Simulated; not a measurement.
Element substitutions in hypothetical R-3m LuAgTe2

Consider LuAgTe₂ (space group R-3m, No. 166; a = 4.340 Å, c = 21.090 Å (hexagonal axes); a hypothetical phase, not in the database extracts checked).

Each row replaces one element on all its sites; cell and atoms are relaxed.

The values are results of PBE, PAW, 420 eV (without spin-orbit coupling), not measurements.

```csv
case,c/a ratio,band gap,density
base,4.859,0.65 eV,7.79 g/cm³
Ag → Pd,4.500,zero,8.53 g/cm³
Te → Ga,3.255,zero,8.80 g/cm³
Lu → Y,___,___,___
```

### Question
What belongs in the blanks?

### Answer

- Lu → Y, c/a ratio: 4.771
- Lu → Y, band gap: 0.83 eV
- Lu → Y, density: 6.37 g/cm³

Spin-orbit coupling, missing from the scalar runs, can matter with Te. Whether these cells are dynamically stable was not tested. As relaxed here, LuPdTe2, LuGa2Ag and YAgTe2 are hypothetical phases, not in the database extracts checked. The final runs are not spin-polarised. An odd electron count without spin: LuPdTe2. LuGa2Ag changed shape or symmetry markedly on relaxing and may have left the parent's structure type. LuPdTe2 has a high density of states at the Fermi level and may be magnetic at this level.
